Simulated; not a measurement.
System: CsCl (Fm-3m, No. 225, 2 atoms in the cell; start mp-573697; a measured phase of this formula has another space group). Method: PBEsol (plane waves, PAW).

Settings: plane-wave cutoff 500 eV, 10×10×10 k mesh, Fermi–Dirac smearing 0.05 eV, scalar-relativistic PAW data made under PBE.

Cell (relaxed at this level):

```xyz
2
Lattice="0.0000 3.4491 3.4491 3.4491 0.0000 3.4491 3.4491 3.4491 0.0000" Properties=species:S:1:pos:R:3 pbc="T T T"
Cs     0.0000     0.0000     0.0000
Cl     3.4491     3.4491     3.4491
```

Q: What does this level give for the band gap?

A: 
- band gap: 4.89 eV (on the SCF k mesh)

Note: the relaxation could not lower the start's symmetry, so the cell can be a saddle point above a distorted one.

Spin–orbit coupling is not included.

Computing time: about 11 core-seconds (a rough figure).

A start named mp-… is a Materials Project structure, which need not be a measured phase.

The program is a code for electronic structure.
